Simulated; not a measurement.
CdTe (R3m), r2SCAN with spin-orbit coupling, rigid bands: Condition of this run: biaxial stress in (111) of -1 GPa (compression positive) (the target of the relaxation). band gap 0.90 eV, N_c = 7.20e17 cm⁻³ and N_v = 7.24e18 cm⁻³ at 300 K, direction-averaged conductivity masses of 0.0970 mₑ (electrons) and 0.423 mₑ (holes). Take k_BT = 0.02585 eV.

What thermal injection velocity √(2k_BT/πm) limits a ballistic channel?

1.73e7 cm/s for electrons and 8.27e6 cm/s for holes, a ratio of √(m_h/m_e) = 2.09, for dilute carriers and direction-averaged masses. Under this stress holes are much lighter along [111] than in the (111) plane, so their velocity depends on the channel's direction.

Find the intrinsic carrier density and the intrinsic Fermi level.

n_i = √(N_c N_v) exp(−E_g/2k_BT) = 2.28e18 × exp(−17.41) = 6.3e10 cm⁻³. The level lies (k_BT/2) ln(N_v/N_c) = 30 meV from mid-gap (positive towards the conduction band). Each 0.1 eV added to the gap lowers n_i by a factor of 6.9.

Rigid, parabolic bands with the computed gap; masses take one relaxation time for all states. Geometry: cell and atoms relaxed with PBEsol.
